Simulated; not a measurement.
Tetragonal ZrO2 (model structure) (like a known high-temperature phase): equilibrium volume per atom by level of theory

No measured value is used here.

| level (code) | value (Å³/atom) |
|---|---|
| LDA | 10.78 |
| PBE | 11.54 |
| rVV10 | 11.67 |
| r²SCAN | 11.30 |
| HSE06 | 11.16 |

K meshes differ between the levels. The program's density-functional and Hartree–Fock values are scalar-relativistic unless marked +SOC, with PAW data made under PBE.

A model structure was made by putting elements into a prototype or built by hand; here it ended with the formula and space group of a phase in our tables.

The program is a code for electronic structure.
